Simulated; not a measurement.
Start of a relaxation of hcp Ti (0 0 1) on Si0.75Ge0.25, ordered (1 1 1) (film strained to the substrate, started from cuts of the bulks and a machine-learned relaxation; slabs Ge10Si30 and Ti28, which can lie off the formulas), prepared with a machine-learned potential:

```xyz
68
Lattice="7.8244 0.0000 -0.0308 3.9120 6.7760 -0.0177 -0.4284 -0.5739 24.0166" Properties=species:S:1:pos:R:3 pbc="T T T"
Ge     1.8078     2.8520     1.5526
Ge     3.9768     6.6131     1.4539
Ge     5.8086     5.2415     4.7718
Ge     3.8812     1.8853     4.7988
Ge     5.8288     0.7325     7.9551
Ge     7.8030     4.1605     7.9501
Ge     1.9413     3.0741    11.3129
Ge     3.9511     6.4163    11.4008
Ge     5.8370     4.6065    14.0054
Ge     3.7828     2.0800    14.2754
Si     5.5026     3.1138     1.3546
Si     8.0131     6.1655     1.7385
Si     5.6488     0.8112     0.6949
Si     7.5903     4.0868     0.7061
Si     3.3768     4.4228     0.6361
Si     2.3256     0.5626     0.8395
Si     9.7877     5.2415     4.7657
Si     7.7532     1.8865     4.7392
Si     1.8791     2.9906     4.0125
Si     3.8616     6.4319     3.9551
Si     7.8331     6.3448     4.0645
Si     5.7944     3.0072     3.8208
Si     1.9105     0.7679     8.0247
Si     3.8864     4.1583     8.0193
Si     5.7986     5.3029     7.2091
Si     3.8395     1.9096     7.2357
Si     7.8045     1.8704     7.1295
Si     9.7998     5.2422     7.1302
Si     5.8808     2.9717    10.9446
Si     7.7799     6.4112    11.2655
Si     5.8404     0.6907    10.3825
Si     7.8170     4.2017    10.3844
Si     3.9188     4.1739    10.4046
Si     1.9584     0.7619    10.4423
Si     9.8457     6.0278    14.3790
Si     7.8611     2.1724    14.4584
Si     1.8860     3.5476    13.7387
Si     4.3562     6.6160    14.0429
Si     7.5556     6.3898    13.7700
Si     5.9222     2.3448    13.1831
Ti     7.2367     0.4425    16.3483
Ti     4.4396     0.5152    16.2219
Ti     8.2163     4.5177    15.5921
Ti     5.8925     6.0036    16.1473
Ti     5.8834     2.8835    16.0631
Ti     3.5804     4.4018    15.5620
Ti     1.8739     2.0908    16.1729
Ti     5.8365     1.3446    18.6145
Ti     3.3622     2.3919    18.3589
Ti     7.5454     6.0343    18.4593
Ti     1.1077     0.4671    18.5183
Ti     5.1281     4.3935    18.4171
Ti    10.1354     5.0780    17.8976
Ti     7.9652     3.1733    18.1640
Ti     7.1173     0.0217    20.4251
Ti     4.3105     0.8072    20.9144
Ti     8.9353     4.8338    20.4645
Ti     5.9077     5.7295    20.7846
Ti     6.6937     3.1280    20.7492
Ti     3.8289     3.6860    21.1200
Ti     1.6517     2.0001    20.5569
Ti     6.1583     1.7903    22.9356
Ti     3.3577     1.7504    23.4181
Ti     3.6206    -1.0531    23.0904
Ti     0.8637     0.4770    22.6981
Ti     5.1185     4.4598    23.5217
Ti    10.3364     5.6456    22.8038
Ti     8.8199     3.2757    22.8385
```

All values below come from PBE (plane waves to 420 eV, PAW). Spin–orbit coupling is left out; the runs are not spin-polarised. Its k-point mesh 4×4×1, Fermi–Dirac width 0.05 eV.

Held fixed: cell quantities a, b, gamma; free forces relaxed under 0.04 eV/Å.

### Question
What does it relax into, and how much energy is released?

### Answer
The energy falls by 2.484 eV, and the end has space group P1.

```xyz
68
Lattice="7.8241 -0.0001 -0.0733 3.9117 6.7759 -0.0627 -0.5593 -0.6582 23.8780" Properties=species:S:1:pos:R:3 pbc="T T T"
Ge     1.6028     2.6248     1.2501
Ge     4.0234     6.8658     1.2054
Ge     5.6335     5.3157     4.7161
Ge     3.7516     2.0406     4.7734
Ge     5.7762     0.6878     7.8082
Ge     7.7730     4.2571     7.7561
Ge     1.8679     3.1372    11.1689
Ge     3.9441     6.4908    11.3266
Ge     5.9045     4.3201    13.9451
Ge     4.0484     2.1367    14.0840
Si     5.4485     3.2117     1.3966
Si     8.1150     6.1680     2.3218
Si     5.3401     0.5748     0.7818
Si     7.6160     4.5210     0.7774
Si     3.3723     4.4441     0.8693
Si     2.7604     0.2431     0.8320
Si     9.7902     5.2349     4.5271
Si     7.6508     1.9576     4.6165
Si     1.7430     2.9955     3.7356
Si     3.7853     6.5458     3.6937
Si     7.7485     6.4287     4.5227
Si     5.7053     3.0774     3.7826
Si     1.8440     0.8480     7.9559
Si     3.8145     4.2266     8.0054
Si     5.6948     5.3590     7.1410
Si     3.7909     1.9963     7.2089
Si     7.7194     1.9358     7.0330
Si     9.8092     5.2221     6.8779
Si     5.8184     3.0266    10.4294
Si     7.6869     6.4870    11.2508
Si     5.7774     0.6545    10.2718
Si     7.7762     4.3148    10.1959
Si     3.8309     4.2648    10.3409
Si     1.9111     0.8444    10.3639
Si     9.7568     5.9246    13.9827
Si     7.5128     2.1258    14.1415
Si     1.8354     3.4706    13.5728
Si     4.3898     6.4586    13.8342
Si     7.2613     6.4368    13.7471
Si     5.8526     2.3693    12.5892
Ti     7.0534     0.1837    16.0770
Ti     4.3288     0.5495    16.1310
Ti     8.3256     4.4500    15.5746
Ti     5.8057     5.7354    16.0403
Ti     6.0728     2.7752    16.1968
Ti     3.4516     4.1157    15.6870
Ti     1.7369     1.5959    15.4738
Ti     5.8229     1.2339    18.4547
Ti     3.0441     2.2495    18.0826
Ti     7.4842     5.9273    18.3020
Ti     0.9107     0.2943    18.2567
Ti     5.1903     4.1275    18.3480
Ti    10.3156     5.1023    18.0594
Ti     8.1459     3.0432    18.0653
Ti     6.9524     0.0068    20.5330
Ti     4.2676     0.9729    20.6904
Ti     8.7337     4.6661    20.3112
Ti     5.6228     5.6586    20.5647
Ti     6.4564     2.9255    20.8019
Ti     3.5617     3.6974    20.6112
Ti     1.5143     1.7511    20.5063
Ti     6.1801     1.4501    23.2761
Ti     3.2736     1.7850    23.1953
Ti     3.5603    -0.9993    22.5687
Ti     0.7895     0.3103    22.8232
Ti     5.0588     4.1961    23.1218
Ti    10.2304     5.3370    22.6483
Ti     8.5332     3.1987    22.6781
```
